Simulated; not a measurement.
Step 1 of the relaxation of Si interstitial in 4H silicon carbide, charge +4: positions (Å) and forces (eV/Å). Calculation: PBE, PAW (plane waves to 420 eV). 2×2×2 shifted k-points, no spin polarisation. The relaxation began from host sites, with small random moves. Other starts of this defect can end lower.

```
97
Lattice="9.2823 0.0000 0.0000 0.0000 10.7182 0.0000 0.0000 0.0000 10.1293" Properties=species:S:1:pos:R:3:forces:R:3 pbc="T T T"
Si     0.0424     0.0205     5.0260   -0.3774   -7.2211   -4.2457
Si    -0.0025    -0.0025    10.1195   -0.3172   -0.2305    0.4654
Si     0.0304     1.8344     2.5123   -0.8597   -1.1631   -2.4242
Si     0.0019     3.5780     7.6558    0.3148    5.4455    1.3849
Si     1.5621     0.9192     7.5441    5.5673   -2.9584    5.4795
Si     1.5545     2.7364     5.0454    4.2086    2.0203   -3.4260
Si     1.5496     2.6857    10.1217   -0.3113   -0.5206   -0.2163
Si     1.5426     4.4617     2.5380    0.2579    0.7961   -0.4963
C      0.0081     0.0030     1.8998   -0.0871    0.7112    0.4828
C      0.0595     0.0003     6.9544   -1.0253    2.1156   -1.1045
C     -0.0575     1.7852     4.4531    1.0851    0.5995    2.0255
C     -0.0111     3.5950     9.4461    0.3151   -1.0778    1.4786
C      1.5169     0.8483     9.4747    0.1716    1.5347   -0.5380
C      1.5529     2.6759     1.8915   -0.0986    0.3649    0.5441
C      1.6006     2.6937     6.9389   -3.7388   -1.4110   -1.0238
C      1.5666     4.5167     4.4613   -1.2947   -1.5333   -0.3375
Si    -0.0481     5.3437     5.0308    1.2069    1.5667    0.9116
Si     0.0005     5.3626    10.1195   -0.0603    0.8148    0.1420
Si     0.0039     7.1418     2.5242   -0.1604    0.3752    0.0255
Si     0.0033     8.8723     7.6026   -0.0176   -1.6723    0.8511
Si     1.5419     6.2449     7.5960    0.4486    0.4979    0.5194
Si     1.5524     8.0332     5.0585   -0.1966   -0.9224    0.1013
Si     1.5435     8.0323    10.1225    0.5930    0.1258    0.3027
Si     1.5412     9.8221     2.5376    0.3306   -0.4237   -0.9762
C      0.0012     5.3679     1.8954   -0.0674   -0.8169    0.0713
C      0.0043     5.4149     6.9836   -0.2375   -2.1605   -0.9896
C      0.0029     7.1402     4.4293   -0.1260   -0.1570    0.1535
C     -0.0038     8.9252     9.4960   -0.1720    0.6194   -0.3061
C      1.5558     6.2524     9.4987   -0.3071   -0.2005   -0.1678
C      1.5468     8.0316     1.9027   -0.1299    0.2360   -0.1426
C      1.5454     8.0365     6.9704    0.0486    0.5251   -0.5003
C      1.5195     9.7788     4.4096    0.7044    1.8641    0.9831
Si     3.1106     0.0378     5.0195   -0.0944   -1.7124    0.7933
Si     3.1011     0.0049    10.1307    0.0130   -0.7746   -0.0551
Si     3.0868     1.7900     2.5276    0.6527   -0.4512   -1.0196
Si     3.0860     3.6281     7.6178    2.5232    0.6849    0.6634
Si     4.6377     0.8921     7.6042   -0.0686    0.2221    0.4480
Si     4.6487     2.6758     5.0600   -0.7721    0.5950   -0.1610
Si     4.6331     2.6775    10.1243    0.3979   -0.2884    0.1457
Si     4.6344     4.4678     2.5257    0.1425    0.2288   -0.0301
C      3.0991    -0.0052     1.9025   -0.3652    0.3888    0.0528
C      3.0822     0.0253     7.0149   -0.1202    0.0003   -1.9087
C      3.0791     1.7587     4.3849   -0.7003    1.3015    1.2734
C      3.0873     3.5779     9.4979   -0.3900   -0.3437   -0.1625
C      4.6425     0.8855     9.5051    0.0676    0.3399   -0.2207
C      4.6437     2.6865     1.9023   -0.2358   -0.0837   -0.0839
C      4.6332     2.6770     6.9584   -0.1572   -0.2697   -0.2099
C      4.6468     4.4606     4.4316   -0.2052   -0.2859    0.1648
Si     3.0959     5.3641     5.0559    0.9055    0.5206    0.1678
Si     3.0865     5.3639    10.1280    0.2759    0.5401    0.2835
Si     3.0923     7.1489     2.5395    0.1437   -0.0318   -0.3281
Si     3.0945     8.9402     7.5995    0.0511   -0.3900    0.4550
Si     4.6450     6.2565     7.6030   -0.0021   -0.0116    0.3499
Si     4.6494     8.0422     5.0637   -0.1707   -0.2641   -0.0561
Si     4.6448     8.0372    10.1197   -0.1826    0.0746    0.2530
Si     4.6469     9.8207     2.5260   -0.0482   -0.2377   -0.1133
C      3.0879     5.3531     1.8997   -0.0816   -0.1111    0.0610
C      3.0915     5.3631     6.9542   -0.3929   -0.1181   -0.1097
C      3.1009     7.1404     4.4390   -0.1273    0.1785    0.1358
C      3.0966     8.9293     9.4924   -0.1267    0.1631    0.1100
C      4.6492     6.2511     9.4968   -0.2492   -0.1609   -0.0068
C      4.6343     8.0398     1.8914    0.2201   -0.0946    0.0909
C      4.6463     8.0431     6.9677   -0.1723    0.0714   -0.2806
C      4.6345     9.8190     4.4351    0.5324    0.3650    0.1077
Si     6.2375    -0.0336     5.0690   -1.2239   -0.3136   -1.1548
Si     6.1958     0.0031    10.1241   -0.8721   -0.5358    0.4633
Si     6.1792     1.7857     2.5315   -0.1517   -0.2000   -0.6183
Si     6.2061     3.5266     7.5622   -3.0250    2.6862    2.0640
Si     7.7481     0.8479     7.6332   -5.2057   -2.2840    3.5466
Si     7.6886     2.6419     5.0655   -5.0124    3.9434   -3.6960
Si     7.7363     2.6742    10.1207   -0.2789    0.8631    0.3188
Si     7.7307     4.4586     2.5290   -0.1550    0.7159   -0.5171
C      6.1891     0.0083     1.9006    0.2371    0.0875    0.0697
C      6.1671     0.0135     6.9073    1.2869    0.0042    1.2464
C      6.1365     1.7561     4.4325    1.5606    0.0418    0.4838
C      6.1939     3.5769     9.5063    0.2258   -0.5011   -0.6264
C      7.6940     0.9339     9.5162    1.3768   -0.8888   -0.9438
C      7.7333     2.6766     1.8889    0.4356   -0.0095    0.8215
C      7.7220     2.7003     7.0166    3.6480   -2.6938   -2.2173
C      7.7173     4.5228     4.4424    0.2113   -2.6240    0.0634
Si     6.1815     5.3547     5.0672   -0.6963    0.6991    0.1077
Si     6.1873     5.3677    10.1251    0.1151    0.2124    0.1608
Si     6.1934     7.1396     2.5270   -0.2699    0.2755   -0.0306
Si     6.1820     8.9279     7.6012   -0.0536   -0.1269    0.2120
Si     7.7404     6.2562     7.5897   -0.4647    0.0780    0.7769
Si     7.7351     8.0298     5.0615    0.2217   -0.7197   -0.2305
Si     7.7281     8.0334    10.1261   -0.1918    0.0294    0.1674
Si     7.7370     9.8320     2.5260   -0.0569   -0.3723   -0.4018
C      6.1867     5.3599     1.9061    0.0646   -0.3116   -0.1960
C      6.1869     5.3540     6.9691    0.5683   -0.6570   -0.3831
C      6.1860     7.1374     4.4393    0.1782    0.2203   -0.0047
C      6.1941     8.9377     9.4972    0.0916    0.2395   -0.1476
C      7.7341     6.2612     9.5006    0.0992   -0.2503   -0.1822
C      7.7322     8.0442     1.8908    0.2050    0.0501    0.1441
C      7.7284     8.0402     6.9562    0.2065    0.6473   -0.1550
C      7.7875     9.7957     4.4343   -0.1822    1.3774    0.4856
Si    -0.0287     1.7323     6.3188    0.1772    2.5282    0.5359
```

The cell's energy here lies 6.16 eV above the relaxed end, reached after 6 steps.
